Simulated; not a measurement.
## A computed series for ZnO: carrier doping

Start from ZnO in the wurtzite structure (space group P6_3mc, No. 186; a = 3.280 Å, c = 5.294 Å).

Carriers are added at fixed cell with a uniform background; the Fermi–Dirac width is that of 300 K.

The values are results of PBE, spin polarisation and spin-orbit coupling left out, earlier PAW set, not measurements. Magnetic states, which dense holes in O 2p bands can favour, were not tried.

Candidates:
(a) holes 1.0×10^22 cm⁻³
(b) holes 5.0×10^21 cm⁻³
(c) electrons 1.0×10^21 cm⁻³

Before the change:

The gap between the host's bands is 0.74 eV.

Order them by gap between the host's bands, lowest first.

(c) electrons 1.0×10^21 cm⁻³ (0.71 eV), (b) holes 5.0×10^21 cm⁻³ (0.95 eV), (a) holes 1.0×10^22 cm⁻³ (1.15 eV)

Carriers are added with a uniform compensating background; total energy and stress of such cells depend on the potential's zero and are not compared; many-body gap narrowing is missing at this level. Whether these cells are dynamically stable was not tested.
